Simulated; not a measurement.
The reference is Mg2Ge in the anti-fluorite structure (space group Fm-3m, No. 225; a = 6.421 Å). Axes: x, y, z lie along the cube axes.

Computed with PBE, PAW, 420 eV (no SOC).

For the base:

| Property | Result |
|---|---|
| Valence-band top at Γ | 0.00, 0.00, 0.00 eV |
| Shortest interatomic distance | 2.780 Å |
| Electron mass | 0.55 mₑ along k, 0.19 mₑ across (at X) |

It is then changed as follows: the cell is compressed by 1.00 % along z with no lateral relaxation, atoms relaxed at fixed cell.

Task: Predict the new energy relative to the base.

Result: The energy goes up by 0.7 meV/atom.

Task: Predict the new stress.

Result: The stress (xx, yy, zz, yz, xz, xy; compression positive) is (0.22, 0.22, 1.09, 0.00, 0.00, 0.00) GPa.

Task: What does the calculation give for the valence-band top at Γ after the change?

Result: The valence-band top at Γ (three highest levels, from the VBM) changes from 0.00, 0.00, 0.00 eV to 0.00, -0.04, -0.04 eV.

Task: What happens to the shortest interatomic distance?

Result: The shortest interatomic distance falls by 0.009 Å (2.780 Å → 2.771 Å).

Task: Estimate the effect on the electron mass.

Result: The electron mass goes from 0.55 mₑ along k, 0.19 mₑ across (at X) to 0.54 mₑ along k, 0.19 mₑ across (at X).

The levels and masses belong to the bands next to the band gap. The cells carry an imposed strain or load. Masses are band curvatures over ±0.01 Å⁻¹ around the edge. Along k means along the line from Γ to the band edge. Stability against distortions was not tested.
